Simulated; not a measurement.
Take BN in the zinc blende structure (space group F-43m, No. 216; a = 3.6057 Å) as the base. Axes: x, y, z lie along the cube axes.

Method: DFT with PBEsol, PAW potentials and a 420 eV plane-wave cutoff, scalar-relativistic without spin-orbit coupling.

Perturbation: an isotropic linear strain of +1.00 %; the atoms relax in the strained cell.

Task: Predict the stress tensor and what it implies for the stiffness.

Result: Stress of the strained cell less that of the base (GPa, compression positive):
```
 -10.89    0.00    0.00
   0.00  -10.89    0.00
   0.00    0.00  -10.89
```

Then B = −ΔP/(ΔV/V₀) with ΔV/V₀ = 0.0303 gives secant stiffness values (nonlinear terms included at this strain): B ≈ 359 GPa.

As a check, the harmonic strain energy −½ V₀ Δσ:ε is 6.0 meV/atom; the computed energy rise is 6.2 meV/atom.

No phonon test of stability was made.
